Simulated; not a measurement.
# Pressure series in ZnInGaO4

Start from ZnInGaO$_{4}$ (space group R3m, No. 160; a = 3.3148 Å, c = 25.7511 Å (hexagonal axes)). This is an ordered model with Ga and Zn in separate layers; in the real crystal they share their sites at random.

Cell and atoms are relaxed at each pressure.

The values are results of PBEsol, no spin-orbit coupling, not measurements.

Notes on the quantities. enthalpy: H = E + PV relative to the base's energy.

```json
[
 {"case": "base", "band gap": "1.17 eV", "density": "6.38 g/cm³", "enthalpy": "–"},
 {"case": "pressure 0.9 GPa", "band gap": "…", "density": "…", "enthalpy": "+0.07 eV/atom"},
 {"case": "pressure 2.1 GPa", "band gap": "1.22 eV", "density": "6.46 g/cm³", "enthalpy": "+0.15 eV/atom"},
 {"case": "pressure 4.5 GPa", "band gap": "1.27 eV", "density": "6.54 g/cm³", "enthalpy": "+0.32 eV/atom"},
 {"case": "pressure 9 GPa", "band gap": "1.35 eV", "density": "6.69 g/cm³", "enthalpy": "+0.64 eV/atom"},
 {"case": "pressure 15 GPa", "band gap": "1.46 eV", "density": "6.87 g/cm³", "enthalpy": "+1.05 eV/atom"},
 {"case": "pressure 22.5 GPa", "band gap": "1.58 eV", "density": "7.08 g/cm³", "enthalpy": "+1.55 eV/atom"},
 {"case": "pressure 30 GPa", "band gap": "1.69 eV", "density": "7.27 g/cm³", "enthalpy": "+2.04 eV/atom"}
]
```

### Question
Fill in the withheld entries from the trend.

### Answer

- pressure 0.9 GPa, band gap: 1.19 eV
- pressure 0.9 GPa, density: 6.42 g/cm³

Load acts through the strain it causes; cell and atoms are relaxed under it. Stability against distortions was not tested. No other phases were tried under pressure.
